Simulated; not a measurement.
A geometry from early in the relaxation of Co on the 1x1 (100) surface of rock-salt MgO (cut with top plane Mg + O), one in a 2x2 cell, started at the site 'bridge Mg-O (span 2.1 Å)'.

Host crystal: rock-salt MgO, with a band gap (PBE, scalar-relativistic without spin-orbit coupling).

```xyz
33
Lattice="6.0155 0.0000 0.0000 0.0000 6.0155 0.0000 0.0000 0.0000 25.5000" Properties=species:S:1:pos:R:3 pbc="T T T"
Mg     1.5039     1.5039     9.5840
Mg     1.5039     4.5117     9.5840
Mg     4.5117     1.5039     9.5840
Mg     4.5117     4.5117     9.5840
O      0.0000     0.0000     9.5346
O      0.0000     3.0078     9.5346
O      3.0078     0.0000     9.5346
O      3.0078     3.0078     9.5346
Mg     0.0000     0.0000    11.6812
Mg     0.0000     3.0078    11.6812
Mg     3.0078     0.0000    11.6812
Mg     3.0078     3.0078    11.6812
O      1.5039     1.5039    11.6908
O      1.5039     4.5117    11.6908
O      4.5117     1.5039    11.6908
O      4.5117     4.5117    11.6908
Mg     1.5003     1.5003    13.8180
Mg     1.5009     4.5087    13.8161
Mg     4.5087     1.5009    13.8161
Mg     4.5084     4.5084    13.8181
O     -0.0020    -0.0020    13.8131
O     -0.0014     3.0033    13.8121
O      3.0033    -0.0014    13.8121
O      3.0028     3.0028    13.8102
Mg    -0.0142    -0.0142    15.9277
Mg    -0.0135     3.0078    15.9238
Mg     3.0078    -0.0135    15.9238
Mg     3.0087     3.0087    15.9198
O      1.5018     1.5018    15.9791
O      1.5011     4.5001    15.9538
O      4.5001     1.5011    15.9538
O      4.5021     4.5021    15.9540
Co     0.8827     0.8827    18.3838
```

Slab: 33 atoms, 6.4 Å thick at the start under the adsorbate (thin: gaps and levels are the slab's own); k 3x3x1, smearing 0.01 eV, dipole-corrected; one frame; symmetry of the start imposed; spin-polarised, no spin-orbit, no U, no dispersion correction.

Q: Which of the free atoms feel forces over three tenths of the largest in PBE, and what are they? Held atoms (counted from 1): 1, 2, 3, 4, 5, 6, 7, 8, 9, 10, 11, 12, 13, 14, 15, 16.

A: 

```tsv
atom	Fx (eV/Å)	Fy	Fz
O29	-0.01	-0.01	0.54
Co33	0.27	0.27	-0.38
Mg25	-0.26	-0.26	0.11
Mg26	-0.15	0.15	0.07
Mg27	0.15	-0.15	0.07
Mg28	0.15	0.15	0.04
Mg17	-0.01	-0.01	-0.17
```
